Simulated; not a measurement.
Start from MgO in the rock salt structure (space group Fm-3m, No. 225; a = 4.2141 Å).

All numbers come from PBEsol (plane waves to 420 eV, PAW, without spin-orbit coupling).

Base values:

The gap between the host's bands is 4.62 eV.

The change: hole doping at 1.0×10^21 cm⁻³ (0.0187 per cell), with a uniform compensating background at fixed cell and a 300 K Fermi–Dirac width.

### Question
Predict the new Fermi level from band edge and gap between the host's bands.

### Answer
The Fermi level relative to the doped band's edge (positive inside the band; to 0.05 eV) is +0.05 eV; the gap between the host's bands rises by 0.03 eV (4.62 eV → 4.65 eV).

Carriers are added with a uniform compensating background; total energy and stress of such cells depend on the potential's zero and are not compared; many-body gap narrowing is missing at this level. Stability against distortions to lower symmetry was not tested.

The program is a first-principles code.
